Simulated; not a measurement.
## ZnSnP₂ (I-42d, No. 122, 8 atoms in the cell; start mp-4175): bulk modulus B0 by level of theory

No measured value is used here.

```tsv
level (code)	value (GPa)	cell (Å³/atom)
LDA	78.3	21.69
PBE	65.1	23.24
PBEsol	73.2	22.28
r²SCAN	73.4	22.61
```

LDA, PBE, PBEsol, r²SCAN: the bulk modulus is −V dP/dV from two relaxed cells at ±2 % in volume. LDA, PBE, PBEsol, r²SCAN: the relaxation could not lower the start's symmetry, so the cell can be a saddle point above a distorted one. Each level is taken at its own relaxed cell. Cutoffs differ between the levels. The program's density-functional and Hartree–Fock values are scalar-relativistic unless marked +SOC, with PAW data made under PBE.

A start named mp-… is a Materials Project structure, which need not be a measured phase.

The program is a code for electronic structure.
